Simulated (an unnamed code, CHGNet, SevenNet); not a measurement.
**RhAgO2 (R-3m, No. 166; start mp-1018033): properties by level of theory**

```json
[
 {"level (code)": "CHGNet 0.3.0 (CHGNet)", "equilibrium lattice constant a (Å)": "3.146", "lattice parameter c (Å)": "18.807"},
 {"level (code)": "SevenNet-0 (SevenNet)", "equilibrium lattice constant a (Å)": "3.133", "lattice parameter c (Å)": "…"},
 {"level (code)": "SevenNet-l3i5 (SevenNet)", "equilibrium lattice constant a (Å)": "3.126", "lattice parameter c (Å)": "18.954"},
 {"level (code)": "PBEsol (unnamed code)", "equilibrium lattice constant a (Å)": "3.054", "lattice parameter c (Å)": "18.576"}
]
```

Q: What belongs in the gaps?

A: 
- SevenNet-0 (SevenNet), lattice parameter c (Å): 18.924

Caveats: the relaxation could not lower the start's symmetry, so the cell can be a saddle point above a distorted one (CHGNet 0.3.0, SevenNet-0, SevenNet-l3i5, PBEsol). The unnamed code's density-functional and Hartree–Fock values are scalar-relativistic unless marked +SOC, with PAW data made under PBE.

Computed values are for the static lattice.

A start named mp-… is a Materials Project structure, which can be a computed phase never made.

The unnamed code is an electronic-structure program.
